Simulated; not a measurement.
A 65-atom cell of Al interstitial in silicon, charge +1, off equilibrium (a step of a relaxation). All values below come from PBE, PAW (plane waves to 420 eV). 2×2×2 shifted k-points, no spin polarisation. The relaxation began from the geometry relaxed at the charge before, with small random moves. Other starts of this defect can end lower.

```
65
Lattice="10.940 0.000 0.000 0.000 10.940 0.000 0.000 0.000 10.940" Properties=species:S:1:pos:R:3 pbc="T T T"
Si    -0.075    -0.080    -0.058
Si    -0.026     2.699     2.771
Si     1.292     1.252     1.285
Si     1.283     4.198     4.175
Si     2.748    -0.023     2.769
Si     2.728     2.687    -0.023
Si     4.197     1.269     4.209
Si     4.145     4.136     1.295
Si     0.004     0.019     5.479
Si    -0.016     2.723     8.217
Si     1.344     1.377     6.878
Si     1.346     4.098     9.583
Si     2.730    -0.012     8.220
Si     2.697     2.719     5.536
Si     4.097     1.343     9.579
Si     4.097     4.101     6.855
Si    -0.012     5.465     0.014
Si    -0.009     8.190     2.752
Si     1.346     6.831     1.377
Si     1.347     9.547     4.160
Si     2.704     5.518     2.753
Si     2.728     8.192     0.016
Si     4.098     6.838     4.125
Si     4.096     9.555     1.370
Si    -0.079     5.524     5.556
Si    -0.015     8.193     8.224
Si     1.359     6.843     6.865
Si     1.363     9.547     9.565
Si     2.727     5.463     8.219
Si     2.722     8.197     5.487
Si     4.084     6.837     9.568
Si     4.089     9.548     6.869
Si     5.463    -0.019     0.010
Si     5.523     2.712     2.755
Si     6.836     1.351     1.373
Si     6.833     4.095     4.123
Si     8.190    -0.014     2.749
Si     8.190     2.725     0.012
Si     9.526     1.369     4.124
Si     9.553     4.104     1.370
Si     5.525    -0.079     5.553
Si     5.454     2.723     8.219
Si     6.845     1.365     6.864
Si     6.838     4.086     9.568
Si     8.197    -0.020     8.216
Si     8.196     2.729     5.483
Si     9.545     1.363     9.574
Si     9.550     4.084     6.866
Si     5.528     5.525    -0.060
Si     5.462     8.194     2.744
Si     6.848     6.841     1.389
Si     6.841     9.543     4.105
Si     8.193     5.464     2.747
Si     8.194     8.190     0.014
Si     9.550     6.842     4.107
Si     9.550     9.546     1.387
Si     5.461     5.459     5.491
Si     5.462     8.198     8.220
Si     6.829     6.821     6.850
Si     6.827     9.563     9.591
Si     8.195     5.465     8.214
Si     8.195     8.198     5.485
Si     9.562     6.825     9.581
Si     9.560     9.563     6.845
Al     2.699     2.694     2.762
```

Problem. Which atoms (counted from 1) feel the largest forces, and how much energy is released by the end of this relaxation?

Solution. 
```json
[
 {"atom": "Si7", "Fx": "-0.36", "Fy": "0.45", "Fz": "-0.19", "size (eV/Å)": "0.61"},
 {"atom": "Si2", "Fx": "-0.18", "Fy": "0.31", "Fz": "-0.40", "size (eV/Å)": "0.54"},
 {"atom": "Si14", "Fx": "0.34", "Fy": "0.23", "Fz": "-0.32", "size (eV/Å)": "0.52"},
 {"atom": "Si20", "Fx": "0.06", "Fy": "0.18", "Fz": "-0.45", "size (eV/Å)": "0.49"},
 {"atom": "Si21", "Fx": "0.33", "Fy": "-0.33", "Fz": "-0.13", "size (eV/Å)": "0.48"}
]
```
Relaxation lowers the energy by 0.12 eV.
